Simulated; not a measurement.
Bare Ta wire along [110], 31 atoms a period

Level of theory: PBE (plane waves to 420 eV, PAW). Mesh 1×1×14. No spin polarisation, so a magnetic state wasn't tested. Isolated but for its images some 11 Å away. An idealised model, cut from the bulk lattice. Symmetry and one short period hold its shape; lower forms weren't sought. Values not marked SOC lack spin–orbit coupling. Buckling under compression is shut out by symmetry and the short period.

* **period along the axis (31 atoms)**: 4.575 Å
* **largest distance between nuclei across the axis**: 11.00 Å
* **energy over the bulk Ta**: +975 meV/atom
* **PBE gap**: none (under 0.01 eV)
* **axial stiffness dF/dε**: 169 nN

```yaml
crystal:
  lattice:
    - [20.50000, 0.00000, 0.00000]
    - [0.00000, 21.00000, 0.00000]
    - [0.00000, 0.00000, 4.57456]
  atoms:
    - { symbol: Ta, position: [0.28469, 0.34380, 0.00000] }
    - { symbol: Ta, position: [0.27824, 0.42265, 0.50000] }
    - { symbol: Ta, position: [0.27531, 0.50000, 0.00000] }
    - { symbol: Ta, position: [0.27824, 0.57735, 0.50000] }
    - { symbol: Ta, position: [0.28469, 0.65620, 0.00000] }
    - { symbol: Ta, position: [0.39179, 0.26774, 0.00000] }
    - { symbol: Ta, position: [0.38349, 0.33974, 0.50000] }
    - { symbol: Ta, position: [0.38840, 0.42035, 0.00000] }
    - { symbol: Ta, position: [0.38811, 0.50000, 0.50000] }
    - { symbol: Ta, position: [0.38840, 0.57965, 0.00000] }
    - { symbol: Ta, position: [0.38349, 0.66026, 0.50000] }
    - { symbol: Ta, position: [0.39179, 0.73226, 0.00000] }
    - { symbol: Ta, position: [0.50000, 0.26906, 0.50000] }
    - { symbol: Ta, position: [0.50000, 0.34131, 0.00000] }
    - { symbol: Ta, position: [0.50000, 0.41856, 0.50000] }
    - { symbol: Ta, position: [0.50000, 0.50000, 0.00000] }
    - { symbol: Ta, position: [0.50000, 0.58144, 0.50000] }
    - { symbol: Ta, position: [0.50000, 0.65869, 0.00000] }
    - { symbol: Ta, position: [0.50000, 0.73094, 0.50000] }
    - { symbol: Ta, position: [0.60821, 0.26774, 0.00000] }
    - { symbol: Ta, position: [0.61651, 0.33974, 0.50000] }
    - { symbol: Ta, position: [0.61160, 0.42035, 0.00000] }
    - { symbol: Ta, position: [0.61189, 0.50000, 0.50000] }
    - { symbol: Ta, position: [0.61160, 0.57965, 0.00000] }
    - { symbol: Ta, position: [0.61651, 0.66026, 0.50000] }
    - { symbol: Ta, position: [0.60821, 0.73226, 0.00000] }
    - { symbol: Ta, position: [0.71531, 0.34380, 0.00000] }
    - { symbol: Ta, position: [0.72176, 0.42265, 0.50000] }
    - { symbol: Ta, position: [0.72469, 0.50000, 0.00000] }
    - { symbol: Ta, position: [0.72176, 0.57735, 0.50000] }
    - { symbol: Ta, position: [0.71531, 0.65620, 0.00000] }
```
